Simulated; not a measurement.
The parent structure is FeSi (space group P2_13, No. 198; a = 4.431 Å; ferromagnetic in this calculation, whereas real FeSi is a narrow-gap semiconductor without magnetic order).

All numbers come from plane-wave PAW DFT at the r2SCAN level (unnamed code 500 eV), scalar-relativistic without spin-orbit coupling.

One change was made to it. Results:

The density increases by 0.116 g/cm³, from 6.41 g/cm³ to 6.52 g/cm³; the magnetic state remains ferromagnetic.

What was done to the base?
A. pressure 45 GPa
B. pressure 1.8 GPa
C. pressure 9 GPa
D. pressure 4.2 GPa

D, pressure 4.2 GPa. For comparison, the density in the other runs: pressure 1.8 GPa gives 6.46 g/cm³; pressure 9 GPa gives 6.65 g/cm³; pressure 45 GPa gives 7.48 g/cm³.

Other magnetic states were not ruled out. Load acts through the strain it causes; cell and atoms are relaxed under it. Stability against distortions was not tested. Competing high-pressure phases were not computed. Seeded moments were not kept for pressure 45 GPa.
